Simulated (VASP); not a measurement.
# MgSe: band gap against strain

MgSe (rock salt, Fm-3m, 20.838 Å³/atom and stress up to 0.03 GPa in the relaxed cell, cube axes along x, y and z) under an engineering shear γ in the xy plane. PBE in VASP (plane waves, PAW), 480 eV, 10×10×10 Γ-centred mesh, Gaussian smearing 0.05 eV; ions are relaxed, or left where forces stay under 0.02 eV/Å, within the symmetry of each cell. Gaps are the smallest on the run's k-mesh, which can miss an edge that lies off it, without spin-orbit coupling; in all rows the valence edge lies at Γ and the conduction edge at about 1.1 Å⁻¹ from Γ.

Here s stands for strain and Eg for gap.

| strain (%) | gap (eV) |
|---|---|
| 0.00 | 1.75 |
| 0.50 | 1.73 |
| 1.00 | 1.70 |
| 1.50 | 1.68 |
| 3.00 | ? |

Q: Fit Eg against s with a straight line, and predict the withheld value at s = 3.00.

A: Means: s 0.75000, Eg 1.715. About the means, the sum of products is -0.060000 and the sum of squares of s is 1.2500; the slope is their ratio. Least squares gives Eg = 1.751 - 0.0480·s. Residuals (row less fit): -0.001, 0.003, -0.003, 0.001; standard error 0.003 (degrees of freedom: 2). Over these rows the gap moves by -4.8 ± 0.3 eV per unit strain. At the withheld row, Eg = 1.751 - 0.0480 × 3.0 = 1.607 eV. The calculation gives 1.59 eV, 0.017 eV below the prediction (10.6 % of the range of Eg in the table). The row lies outside the fitted rows, so this is an extrapolation. The scatter of the fitted rows lies at the last printed digit.

Spin-orbit coupling is left out, which can shift this property for MgSe. Rows are the converged runs of the series near zero and its far end, less any whose ions stayed unrelaxed beside relaxed ones; series whose fitted rows scatter by over a few per cent of the range, as at a crossing or softening among them, aren't shown in this form. Most that stay on the fit to the last digits aren't either.
